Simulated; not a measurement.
System: TeO2 (P2₁2₁2₁, No. 19). Method: PBE (plane waves, PAW).

Settings: plane-wave cutoff 500 eV, scalar-relativistic PAW data made under PBE.

Computed at the level's own relaxed cell.

Task: Estimate the volume per atom that the calculation returns.

Result: 
- volume per atom = 17.05 Å³/atom

Note: the volume lies 13 % above that of the published cell.

Spin–orbit coupling is not included.
